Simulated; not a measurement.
A structure of Co 3C with intrinsic stacking, 8 layers (in a parent form that need not be the stable one; started ferromagnetic) off equilibrium:

```
CELL_PARAMETERS angstrom
      2.49060     0.00000     0.00000
     -1.24530     2.15692     0.00000
      0.00000     0.00000    16.26855
ATOMIC_POSITIONS crystal
  Co 0.00000 0.00000 0.00000
  Co 0.33333 0.66667 0.12500
  Co 0.66667 0.33333 0.25000
  Co 0.00000 0.00000 0.37500
  Co 0.33333 0.66667 0.50000
  Co 0.66667 0.33333 0.62500
  Co 0.00000 0.00000 0.75000
  Co 0.33333 0.66667 0.87500
```
Starting moments (μB, in the order of the record's atoms Co Co Co Co Co Co Co Co): 1.7 1.7 1.7 1.7 1.7 1.7 1.7 1.7.

These are PBE (plane waves to 420 eV, PAW) values and carry that method's errors. Scalar-relativistic, without spin–orbit coupling. Its k-point mesh 27×27×6, Fermi–Dirac width 0.1 eV.

### Question
What forces act on the atoms (eV/Å, in the order given), and what is the pressure?

### Answer
```tsv
atom	Fx	Fy	Fz
Co1	0.000	0.000	-0.085
Co2	0.000	0.000	-0.035
Co3	0.000	0.000	-0.010
Co4	0.000	0.000	0.007
Co5	0.000	0.000	-0.007
Co6	0.000	0.000	0.010
Co7	0.000	0.000	0.035
Co8	0.000	0.000	0.085
```

Pressure: -0.27 GPa.
